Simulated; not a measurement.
Consider O vacancy in Li2ZrO3 (C2/c), charge state +2. Level of theory: PBE, PAW (plane waves to 420 eV).

96-site cell at the relaxed PBE lattice, the Γ point alone, smearing 0.01 eV, spin-restricted, no finite-size correction. Energies are static. The charge state is imposed; whether it is stable for some Fermi level was not computed. Forms of the defect that were not tried may lie lower.

One image of a converged migration path:

```xyz
95
Lattice="10.9074 0.0000 -0.0764 0.0000 9.0748 0.0000 -4.1457 0.0000 10.0888" Properties=species:S:1:pos:R:3 pbc="T T T"
Li     2.1332     6.8469     1.1237
Li    -0.0610     6.8614     6.2061
Li     7.6776     6.8437     1.1349
Li     5.6751     6.6899     6.4142
Li     1.0340     2.3724     3.5549
Li    -0.9565     2.2075     8.8751
Li     6.8309     2.2175     3.7795
Li     4.5844     2.1929     8.8693
Li     2.1238     0.6929     1.2559
Li    -0.1982     0.6831     6.5291
Li     7.6240     0.6801     1.2504
Li     5.2194     0.7383     6.4633
Li     1.4192     8.2291     3.4353
Li    -0.9002     8.3747     8.7376
Li     6.9113     8.3673     3.4769
Li     4.6129     8.3709     8.7532
Zr     2.1817     3.7424     1.2099
Zr     0.1958     3.6987     6.2906
Zr     7.6677     3.7127     1.2640
Zr     5.6340     3.6944     6.2651
Zr     1.0967     5.3571     3.7383
Zr    -0.9483     5.3376     8.7399
Zr     6.5191     5.3617     3.7118
Zr     4.5655     5.2917     8.8145
O      1.3606     2.2569    -0.0234
O     -0.6467     2.2292     5.0598
O      6.8095     2.2761    -0.0312
O      4.6851     2.3287     5.0181
O      0.3523     6.8004     2.4546
O     -1.8091     6.7819     7.5177
O      5.6668     6.8002     2.4934
O      3.7869     6.7284     7.4691
O      0.0928     0.7151     9.9818
O      7.6414     0.6915     4.8404
O      5.5404     0.6952     9.9606
O      1.1811     8.3606     0.0400
O     -0.9256     8.3629     5.1595
O      6.6230     8.3386     0.0159
O      3.7716     8.8525     5.0396
O      0.2577     0.6341     2.6250
O     -1.9269     0.6763     7.6081
O      5.7407     0.6594     2.5065
O      3.5182     0.6058     7.6192
O      3.1937     8.4748     2.3822
O      0.9960     8.4391     7.4574
O      8.6501     8.3781     2.3906
O      6.4730     8.4037     7.3909
Li    -0.5594     2.3661     1.2401
Li    -2.5539     2.3339     6.3322
Li     5.0193     2.4723     0.9941
Li     2.9553     2.4210     6.4523
Li    -1.6405     6.7120     3.7542
Li    -3.6198     6.6965     8.8291
Li     3.7857     6.7274     3.6121
Li     1.7262     6.5681     8.9996
Li    -0.4726     5.2293     1.2155
Li    -2.5196     5.1967     6.2230
Li     4.8154     5.1869     1.2774
Li     3.0345     5.1324     6.1398
Li    -1.6546     3.8613     3.8418
Li    -3.6818     3.8216     8.8594
Li     3.6941     3.9010     3.8917
Li     1.9134     3.8648     8.7287
Zr    -0.5523     8.2492     1.2414
Zr    -2.7196     8.2561     6.2609
Zr     4.8750     8.2059     1.1598
Zr     2.7016     8.0138     6.4672
Zr    -1.4676     0.7914     3.8205
Zr    -3.6346     0.8065     8.8286
Zr     4.0932     1.0132     3.5372
Zr     1.8366     0.8409     8.8219
O      4.0611     6.7759    -0.0571
O      1.9367     6.8145     4.9747
O      9.5117     6.7989    -0.0633
O      7.3903     6.8141     4.9412
O      2.8850     2.2914     2.5755
O      1.0698     2.2733     7.5050
O      8.5367     2.2739     2.4923
O      6.3841     2.2538     7.5332
O     -0.5938     5.1983     4.9578
O     -2.6712     5.2227     9.9871
O      4.8396     5.2486     4.9778
O      2.8321     5.2077     9.9675
O      3.8989     3.8414     0.0445
O      1.8911     3.8346     5.0443
O      9.4043     3.8224     0.0265
O      7.3123     3.8472     5.0387
O      2.8723     5.2322     2.5605
O      0.8207     5.2276     7.6278
O      8.2909     5.2457     2.5542
O      6.2917     5.2046     7.5971
O      0.4312     3.8552     2.4065
O     -1.5708     3.8067     7.4511
O      5.9031     3.8252     2.3799
O      3.8570     3.8253     7.4603
```
Cell charge +2.

### Question
Which atoms (counted from 1) feel the largest forces?

### Answer

```tsv
atom	element	Fx	Fy	Fz (eV/Å)
39	O	0.41	-0.21	0.03
12	Li	-0.05	-0.05	-0.06
73	O	-0.04	0.08	-0.02
13	Li	-0.05	-0.04	-0.06
54	Li	0.01	0.06	0.05
```
